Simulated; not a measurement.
**CO on the (0001) surface of 4H silicon carbide (H on every top atom; a constructed slab, bottom: 1 H on 1 bottom sites), one in a cell of 33 Å², started at the site 'bridge H-H (span 3.1 Å)'**

Host crystal: 4H silicon carbide, with a band gap (PBE, scalar-relativistic without spin-orbit coupling).

Method: PBE with D3(BJ) dispersion (plane waves to 420 eV, PAW).

Set-up: 42 atoms, 10.8 Å thick at the start with caps and adatoms under the adsorbate (thin: gaps and levels are the slab's own); mesh 4x4x1; 0.01 eV smearing; dipole correction on; 20 atoms held, the rest relaxed; symmetry of the start imposed; no spin, no spin-orbit, no U. At the end no host atom lies within bonding distance. In D3-corrected PBE it is, or lies within 0.03 eV of, the lowest of the starts that converged.

- adsorption energy against CO(g): -0.11 eV
- change of the step from the bottom to the top vacuum level, against the clean slab: -0.041 eV
- energy released by relaxation: 0.22 eV
- height of the binding atom over the mean of the host atoms within 0.3 Å of the top one: 2.393 Å
- nearest host atoms of the binding atom: H at 2.86 Å, H at 2.86 Å, H at 3.44 Å
- largest move of a host atom: 0.04 Å
- cost: around 28 core-minutes (rough)

A negative adsorption energy means that the adsorbate is more stable on the surface than in its reference.
